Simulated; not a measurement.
# How well does each level of theory give the equilibrium lattice constant a of α-quartz-type GeO2 (metastable phase)?

Reference value: 4.987 Å (measured, temperature not stated, not corrected to a static lattice; as tabulated in Saito and Ono (2011), arXiv:1008.4998).

| level (code) | value (Å) |
|---|---|
| LDA | 4.890 |
| PBE | [?] |
| PBE-D4 | 4.970 |
| r²SCAN+rVV10 | 4.924 |
| HSE06 | 5.063 |

### Question
Some entries are withheld; supply them.

### Answer

- PBE, value (Å): 5.092

Differences against the reference: LDA -1.95 %, PBE +2.11 %, PBE-D4 -0.34 %, r²SCAN+rVV10 -1.26 %, HSE06 +1.52 %.

The reference's temperature isn't stated, so close values are not ranked against it. Off by more than 1.25 %, or 1.75 % on the side where a correction would as a rule narrow the miss (bounds picked here): PBE (+2.11 %), LDA (-1.95 %), HSE06 (+1.52 %).

The reference isn't brought to a static lattice, while the calculations are for one, so the differences are not the levels' errors alone.  Cutoffs and k meshes differ between the levels. The program's density-functional and Hartree–Fock values are scalar-relativistic unless marked +SOC, with PAW data made under PBE.

Differences are worked out from the printed values.
